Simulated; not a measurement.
TlBr (Pm-3m) under hydrostatic pressure: hole conductivity mass by r2SCAN+D4 with spin-orbit coupling, rigid bands (plane waves, PAW). The unloaded cell, whose axes the loads refer to:

```
CELL_PARAMETERS angstrom
      3.99142     0.00000     0.00000
      0.00000     3.99142     0.00000
      0.00000     0.00000     3.99142
ATOMIC_POSITIONS crystal
  Tl 0.00000 0.00000 0.00000
  Br 0.50000 0.50000 0.50000
```

```tsv
hydrostatic pressure (GPa)	volume per atom (Å³)	hole conductivity mass (mₑ)
-2	35.42	0.674
0	31.79	0.458
2	29.36	0.368
5	27.34	?
10	25.13	0.240
```

Q: Fit a straight line to ln(hole conductivity mass) against the load over the rows given, and predict the row at 5 GPa.

A: The means are x̄ = 2.500 GPa and ȳ = -0.9005; Σ(x − x̄)(y − ȳ) = -6.476 and Σ(x − x̄)² = 83.00, so the slope is -7.80 % per GPa, and the line misses each row given by less than 15 % of that row's mass. At 5 GPa the line gives 0.334 mₑ; the calculation gives 0.304 mₑ, which the line overshoots by 10.0 %, so the trend bends or changes character over this range.

Masses are for dilute carriers at 300 K, harmonic means over directions unless an axis is named. Stresses and pressures are the targets of the relaxation. The structure type is held at every load. Geometry: cell and atoms relaxed with r2SCAN+D4.
